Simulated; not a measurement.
Start of a relaxation of Ga(As,N,Bi) alloy cell Bi4Ga8As3N (zinc blende start), prepared with a machine-learned potential:

```
CELL_PARAMETERS angstrom
      0.01261     5.88428     5.71126
      5.88428     0.01261     5.71126
      6.04661     6.04661    -0.14799
ATOMIC_POSITIONS crystal
  Ga 0.00249 0.00249 0.98575
  Ga 0.00126 0.00126 0.49274
  Ga 0.99725 0.48705 0.99835
  Ga 0.92468 0.55751 0.53865
  Ga 0.48705 0.99725 0.99835
  Ga 0.55751 0.92468 0.53865
  Ga 0.53918 0.53918 0.86316
  Ga 0.50693 0.50693 0.53945
  As 0.11535 0.11535 0.12864
  Bi 0.15533 0.15533 0.58879
  Bi 0.13856 0.59427 0.15438
  As 0.12314 0.62936 0.63887
  Bi 0.59427 0.13856 0.15438
  As 0.62936 0.12314 0.63887
  Bi 0.59014 0.59014 0.15533
  N  0.63751 0.63751 0.58565
```

Method: PBE (plane waves to 420 eV, PAW). Spin–orbit coupling is left out. Its k-point mesh 4×4×4, Fermi–Dirac width 0.01 eV.

Held fixed: nothing of the cell; free forces relaxed under 0.03 eV/Å.

Question: What does it relax into, and how much energy is released?

Answer: The energy falls by 0.557 eV, and the end has space group Cm, which the start had and the run cannot lower.

```
CELL_PARAMETERS angstrom
      0.06469     5.93824     5.88634
      5.93824     0.06469     5.88634
      6.07647     6.07647    -0.07110
ATOMIC_POSITIONS crystal
  Ga 0.01572 0.01572 0.99641
  Ga 0.99116 0.99116 0.50593
  Ga 0.99992 0.49530 0.98322
  Ga 0.93895 0.53519 0.52921
  Ga 0.49530 0.99992 0.98322
  Ga 0.53519 0.93895 0.52921
  Ga 0.52941 0.52941 0.90419
  Ga 0.50810 0.50810 0.54255
  As 0.12558 0.12558 0.13182
  Bi 0.13333 0.13333 0.61570
  Bi 0.12826 0.61869 0.12900
  As 0.12400 0.62169 0.62672
  Bi 0.61869 0.12826 0.12900
  As 0.62169 0.12400 0.62672
  Bi 0.60121 0.60121 0.14807
  N  0.63349 0.63349 0.61903
```
